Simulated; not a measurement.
## CdS, response to strain

Start from CdS in the zinc blende structure (space group F-43m, No. 216; a = 5.824 Å). Axes: x, y, z lie along the cube axes.

Strains are applied to the cell and any free atomic positions relax; under biaxial strain the out-of-plane vector relaxes too.

Calculations: Kohn–Sham DFT with the PBEsol functional, run with PAW and 420 eV plane waves, without spin-orbit coupling.

```csv
"biaxial strain, plane normal [001], relaxed out of plane (%)",band gap (eV)
0,1.01
0.5,?
1,0.95
1.5,0.93
2,0.90
2.5,0.87
3,0.85
```

### Question
Fit E_g = E₀ + Dε (ε in %) to the rows shown and predict the withheld row.

### Answer
Least squares on the printed values gives E₀ = 1.01 eV, D = -53.7 meV per % of strain (largest residual 0.00 eV); this predicts 0.98 eV, and the run gives 0.98 eV, in agreement.

No phonon test of stability was made.
